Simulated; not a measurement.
Cell A: Sn (grey tin, Fd-3m), 2 atoms in the cell, k-point mesh 16×16×16 on the run's own vectors.
Space group Fd-3m, origin choice 1 (No. 227); a = 6.657 Å, b = 6.657 Å, c = 6.657 Å, α = 90.00°, β = 90.00°, γ = 90.00°

| atom | site | symmetry | x | y | z |
|---|---|---|---|---|---|
| Sn | 8a | -43m | 0.0000 | 0.0000 | 0.0000 |
(The calculation used a cell of 2 atoms; values per cell refer to that cell.)

Cell B: Si (diamond, Fd-3m), 2 atoms in the cell, k-point mesh 12×12×12 on the run's own vectors.
```
Si
1.0
    0.00000     2.73476     2.73476
    2.73476     0.00000     2.73476
    2.73476     2.73476     0.00000
Si
2
Direct
  0.25000   0.25000   0.25000
  0.00000   0.00000   0.00000
```

Cell C: C (diamond, Fd-3m), 2 atoms in the cell, k-point mesh 16×16×16 on the run's own vectors.
```
C
1.0
    0.00000     1.78577     1.78577
    1.78577     0.00000     1.78577
    1.78577     1.78577     0.00000
C
2
Direct
  0.50000   0.50000   0.50000
  0.75000   0.75000   0.75000
```

Cell D: BN (zinc blende, F-43m), 2 atoms in the cell, k-point mesh 16×16×16 on the run's own vectors.
```yaml
crystal:
  lattice:
    - [0.00000, 1.81203, 1.81203]
    - [1.81203, 0.00000, 1.81203]
    - [1.81203, 1.81203, 0.00000]
  atoms:
    - { symbol: B, position: [0.00000, 0.00000, 0.00000] }
    - { symbol: N, position: [0.75000, 0.75000, 0.75000] }
```

Cell E: BeO (wurtzite, P6₃mc), 4 atoms in the cell, k-point mesh 18×18×8 on the run's own vectors.
```xyz
4
Lattice="2.7116 0.0000 0.0000 -1.3558 2.3484 0.0000 0.0000 0.0000 4.4042" Properties=species:S:1:pos:R:3 pbc="T T T"
Be     1.3558     0.7828     2.2026
Be     0.0000     1.5656     0.0006
O      1.3558     0.7828     3.8663
O      0.0000     1.5656     1.6642
```

Cell F: LiF (rock salt, Fm-3m), 2 atoms in the cell, k-point mesh 14×14×14 on the run's own vectors.
```
CELL_PARAMETERS angstrom
      0.00000     2.03337     2.03337
      2.03337     0.00000     2.03337
      2.03337     2.03337     0.00000
ATOMIC_POSITIONS crystal
  Li 0.00000 0.00000 0.00000
  F  0.50000 0.50000 0.50000
```

Plane-wave PAW calculations with the program, its PAW set soft_1, cutoff 420 eV. The structures are at rest with PBE. Neutral cells; Fermi-Dirac smearing of at most 0.10 eV in the solids, energies taken to zero width. The runs are scalar-relativistic, without spin-orbit coupling. A dispersion term ran beside these levels; it doesn't touch the electrons. Gaps are highest filled to lowest empty Kohn-Sham level on the run's k-point mesh, states of defects and surfaces included; edges off the mesh make the true gap smaller, and under 0.08 eV counts as none; a gap is called direct where the least direct separation is within 0.02 eV of it.

Problem. Put the candidates in order of band gap (eV), lowest first, for PBE.

Solution. A (none), B (0.61 (indirect)), C (4.13 (indirect)), D (4.46 (indirect)), E (7.46 (direct)), F (8.84 (direct))
